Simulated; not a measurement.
Start of a relaxation of Y-slab on WTe2 (a run towards one local minimum of the spacing) (WTe2 trigonal-prismatic (1H), a metastable form; facing atoms over hollows or bridges; layers strained to one cell):

```xyz
7
Lattice="3.5102 0.0000 0.0000 -1.7551 3.0399 0.0000 0.0000 0.0000 32.9500" Properties=species:S:1:pos:R:3 pbc="T T T"
Te     1.7551     1.0133     9.0000
W      0.0000     2.0266    10.8100
Te     1.7551     1.0133    12.6200
Y      0.0000     0.0000    15.5200
Y      0.0000     2.0266    18.3300
Y      0.0000     0.0000    21.1400
Y      0.0000     2.0266    23.9500
```

All values below come from PBE+D3(BJ) (plane waves to 420 eV, PAW). No spin–orbit coupling. Its k-point mesh 15×15×1, Fermi–Dirac width 0.05 eV. A dipole correction is on.

Held fixed: the whole cell; x and y of atoms 6, 7 are held; free forces relaxed under 0.012 eV/Å.

### Question
What does it relax into, and how much energy is released?

### Answer
The energy falls by 0.072 eV, and the end has space group P3m1, which the start had and the run cannot lower; the largest move of an atom within the cell is 0.161 Å (Te3).

```xyz
7
Lattice="3.5102 0.0000 0.0000 -1.7551 3.0399 0.0000 0.0000 0.0000 32.9500" Properties=species:S:1:pos:R:3 pbc="T T T"
Te     1.7551     1.0133     9.0792
W      0.0000     2.0266    10.8978
Te     1.7551     1.0133    12.7809
Y      0.0000     0.0000    15.4367
Y      0.0000     2.0266    18.1910
Y      0.0000     0.0000    21.0895
Y      0.0000     2.0266    23.8950
```
